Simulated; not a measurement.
Here is the system:

```
CELL_PARAMETERS angstrom
      4.03937    -0.09066    -0.00804
     -0.09066     3.97263    -0.04784
     -0.00804    -0.04784     4.04581
ATOMIC_POSITIONS crystal
  Sc 0.00000 0.00000 0.00000
  F  0.00000 0.00000 0.50000
  F  0.50000 0.00000 0.00000
  F  0.00000 0.50000 0.00000
```

No spin polarisation.

A single point on ScF3 with a change (strain tensor (xx, yy, zz, yz, xz, xy) = (+0.47, −1.19, +0.63, −1.19, −0.20, −2.26) %), its geometry relaxed with PBEsol.

Method: r2SCAN, PAW, 500 eV (without spin-orbit coupling). Γ-centred 8×8×8 mesh, Fermi–Dirac width 0.05 eV.

**Question.** What gap character does the calculation give?

**Answer.** Indirect, R₂ → Γ.

**Question.** Estimate the band gap.

**Answer.** 6.95 eV.

**Question.** Estimate the pressure.

**Answer.** 0.88 GPa.

**Question.** What is the computed width of the top valence band?

**Answer.** 0.60 eV.

Single points use the geometry relaxed with PBEsol. No phonon test of stability was made. All final runs are without spin polarisation. The cell was made from ScF3 in the ReO3 type structure (space group Pm-3m, No. 221) by this change: strain tensor (xx, yy, zz, yz, xz, xy) = (+0.47, −1.19, +0.63, −1.19, −0.20, −2.26) %.
